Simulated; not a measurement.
zinc blende CdSe, (111) cell, strained to CdS (CdSe held in this type, which need not be the stable form; held in plane at the lattice of CdS): strain -4.35 and -4.35 % in plane, +3.69 % along the normal after relaxing.

```yaml
crystal:
  lattice:
    - [4.19080, 0.00000, 0.00000]
    - [-2.09540, 3.62934, 0.00000]
    - [0.00000, 0.00000, 11.12781]
  atoms:
    - { symbol: Cd, position: [0.00000, 0.00000, 0.00551] }
    - { symbol: Se, position: [0.00000, 0.00000, 0.24449] }
    - { symbol: Cd, position: [0.33333, 0.66667, 0.33884] }
    - { symbol: Se, position: [0.33333, 0.66667, 0.57782] }
    - { symbol: Cd, position: [0.66667, 0.33333, 0.67218] }
    - { symbol: Se, position: [0.66667, 0.33333, 0.91116] }
```

Levels used, each named beside its values: PBE (plane waves to 420 eV, PAW); r2SCAN (plane waves to 500 eV, PAW); PBE with spin-orbit coupling (plane waves to 420 eV, PAW); HSE06 (plane waves to 420 eV, PAW); HSE06 with spin-orbit coupling (plane waves to 420 eV, PAW). Geometries and values that name no level are of the first. Values not marked SOC have no spin–orbit coupling; PBE gaps are too small against experiment. Its k-point mesh 9×9×3, Fermi–Dirac width 0.01 eV. HSE06 ran on meshes of its own (6×6×2); its edges and gaps are taken over the mesh and over extra points off it, mostly where PBE has its edges.

All levels ran on one geometry.

```json
[
 {"level": "PBE", "mesh": "9×9×3", "gap (eV)": "0.39", "valence edge over the mean potential (eV)": "0.87", "conduction edge (eV)": "1.26"},
 {"level": "r2SCAN", "mesh": "9×9×3", "gap (eV)": "0.86", "valence edge over the mean potential (eV)": "0.58", "conduction edge (eV)": "1.44"},
 {"level": "HSE06", "mesh": "6×6×2", "gap (eV)": "(withheld)", "valence edge over the mean potential (eV)": "(withheld)", "conduction edge (eV)": "(withheld)"},
 {"level": "PBE+SOC", "mesh": "9×9×3", "gap (eV)": "0.27", "valence edge over the mean potential (eV)": "0.99", "conduction edge (eV)": "1.27"},
 {"level": "HSE06+SOC", "mesh": "6×6×2", "gap (eV)": "(withheld)", "valence edge over the mean potential (eV)": "(withheld)", "conduction edge (eV)": "(withheld)"}
]
```

Q: What belongs in the gaps?

A: 
- HSE06, gap (eV): 1.31
- HSE06, valence edge over the mean potential (eV): 0.30
- HSE06, conduction edge (eV): 1.60
- HSE06+SOC, gap (eV): 1.16
- HSE06+SOC, valence edge over the mean potential (eV): 0.44
- HSE06+SOC, conduction edge (eV): 1.60
